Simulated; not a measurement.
## SiO2 under a change: pressure 0.9 GPa

Start from SiO2 (space group P3_221, No. 154; a = 4.8658 Å, c = 5.3652 Å).

Modification: cell and atoms relaxed at a pressure of 0.9 GPa.

The values are results of LDA, no spin-orbit coupling, not measurements. k-mesh 8×8×6 (Γ-centred); smearing 0.05 eV (Fermi–Dirac).

The volume per atom drops by 0.29 Å³ (12.22 Å³ → 11.93 Å³) and the density grows by 0.07 g/cm³ to 2.79 g/cm³. The lattice parameter a decreases by 4.3 pm to 482.3 pm and the c/a ratio grows by 0.0028 (1.103 → 1.105). The shortest interatomic distance stays essentially unchanged (160.8 pm against 160.7 pm) and the enthalpy H = E + PV relative to the base's energy comes out as +0.07 eV/atom. The band gap goes up by 0.08 eV, from 5.83 eV to 5.91 eV and the gap character is still indirect, K → Γ. The mean gap deformation potential ΔEg/Δln V is -3.3 eV and the width of the top valence band is nearly the same (0.58 eV against 0.57 eV). The electron mass changes from 0.50 mₑ (at Γ) to 0.49 mₑ (at Γ).

Final structure:

```
SiO2
1.0
    4.82279     0.00000     0.00000
   -2.41139     4.17666     0.00000
    0.00000     0.00000     5.33128
Si O
3 6
Direct
  0.00000   0.46105   0.33333
  0.53895   0.53895   0.00000
  0.46105   0.00000   0.66667
  0.28208   0.40910   0.22585
  0.59090   0.87298   0.89252
  0.71792   0.12702   0.44082
  0.87298   0.59090   0.10748
  0.40910   0.28208   0.77415
  0.12702   0.71792   0.55918
```

Load acts through the strain it causes; cell and atoms are relaxed under it. Masses are band curvatures over ±0.01 Å⁻¹ around the edge. Stability against distortions was not tested.
